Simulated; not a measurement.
# A short convergence ladder for MnS (P3m1, 4 atoms in the cell)

```
MnS
1.0
    3.97335     0.00000     0.00000
   -1.98667     3.44102     0.00000
    0.00000     0.00000     6.37424
Mn S
2 2
Direct
  0.33333   0.66667   0.00668
  0.66667   0.33333   0.49886
  0.66667   0.33333   0.12615
  0.33333   0.66667   0.62614
```
Moments meant for the start (each program seeds them in its own way; μB, in the order of the atoms Mn Mn S S): 4.0 4.0 0.0 0.0.

Base method: LDA (PW92), default PAW files made with PBE (plane waves).

Base settings: basis.ecutwfc = 420 eV; kpoints.mp_grid.grid = 8 8 4; hamiltonian.xc = lda; hamiltonian.pseudopotentials = {kind: paw} (the program's default PAW files); magnetization.spin_polarized = true; scf.occupations.method = fermi_dirac; scf.occupations.width = 0.1 eV.

**The width of Fermi-Dirac smearing**

The mesh stays at the base's, so the ladder's end is converged at best in this setting alone.

Narrow widths need finer meshes than wide ones, so the last steps can hold mesh noise.

Only quantities that move along the ladder and can be compared are tabulated; pressure and forces are left out, as mesh noise rules them at narrow widths.

The start is ferromagnetic, but no run stayed so: at widths of 0.5 eV and below the two Mn moments end antiparallel (antiferromagnetic, about 3.9 μB each at 0.02 eV and 3.2 μB at 0.5 eV), and at 1 eV the moments vanish. The steps to the wide end therefore hold the loss of magnetism too.

| scf.occupations.width | free energy less the last step's (meV/atom) | energy extrapolated to zero width less the last step's (meV/atom) |
|---|---|---|
| 1 eV | -1637.79 | 152.66 |
| 0.5 eV | -236.63 | 128.67 |
| 0.2 eV | -10.39 | 9.29 |
| 0.02 eV | 0.00 | 0.00 |

Widest scf.occupations.width that holds the free energy within 5 meV/atom: not settled: the last two steps still differ by 10 meV/atom, over half the tolerance, so the ladder does not show it.

Widest scf.occupations.width that holds the energy extrapolated to zero width within 2 meV/atom: not settled: the last two steps still differ by 9.3 meV/atom, over half the tolerance, so the ladder does not show it.

On the base run: the starting cell comes from a database of computed structures (which also holds hypothetical and non-ambient phases and stackings), without a prior relaxation at this level. Its lattice was rescaled by up to half a per cent. One atom was moved a little off its site on purpose. The magnetic order is the antiferromagnetic one reached from the typed ferromagnetic start; others were not searched systematically. The program warned that a starting moment was not kept. In the base run, with a pressure of about -7 GPa the cell is away from its equilibrium volume at this level. The program's pressure includes its estimate of the finite-basis (Pulay) stress.

Keys are those of the program.
